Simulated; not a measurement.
**MoSe2 (R3m, No. 160, 3 atoms in the cell; start mp-7581; a measured phase of this formula has another space group): band gap by level of theory**

No measured value is used here.

```csv
level (code),value (eV)
dielectric-dependent PBEsol hybrid,___
HSE06,1.46
PBE0,2.13
```

**Question.** Some entries are withheld; supply them.

**Answer.** 
- dielectric-dependent PBEsol hybrid, value (eV): 1.26

Computed values are for a static lattice. Levels without +SOC have no spin–orbit coupling; where heavier elements are present it shifts gaps, mostly down, and can invert bands. The crystal itself was run without spin with dielectric-dependent PBEsol hybrid, HSE06, PBE0; a magnetic state was not tried in these runs. Values are at the PBEsol cell. The program's density-functional and Hartree–Fock values are scalar-relativistic unless marked +SOC, with PAW data made under PBE.

A start named mp-… is a Materials Project structure, which need not be a measured phase.
